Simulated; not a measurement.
Defect: interstitial Cu in Al2ZnSe4 (I-4), charge state +1. The step: a direct jump of one Cu atom; the atom moves 2.90 Å along (0.00, 0.01, -0.26) of the unit cell; the moving atom starts with neighbours 4 Se at 2.43 Å and ends with Al at 2.69, Al at 2.91, Al at 2.93; Se at 2.42, Se at 2.43, Se at 2.54, Se at 2.59; Zn at 2.87, Zn at 2.98 Å. A PBE band (plane-wave PAW, the Γ point alone, 56 host sites, 48 SCF runs with any check of the saddle's order, static, no finite-size correction) gives a forward barrier of 0.96 eV. The program found a first-order saddle point. The charge state is imposed; whether it is stable for some Fermi level was not computed. Sites that were not tried may lie lower.

Single points at the band's start and saddle point can refine it. Rough cost of one point, in units of the band's mean SCF on the same machine:

| Level | Cost of one point |
|---|---|
| PBE, a 2×2×2 k-point mesh shifted by half a step | about 7 |
| r2SCAN at 500 eV, the Γ point alone | about 3 |

### Question
Which of these move the barrier by more than 0.1 eV, and how far does each move it?

### Answer
Not one does. PBE, a 2×2×2 k-point mesh shifted by half a step: +0.05 eV; r2SCAN at 500 eV, the Γ point alone: +0.07 eV. Each functional is compared with PBE at the same k-points.

The program is an electronic-structure code.
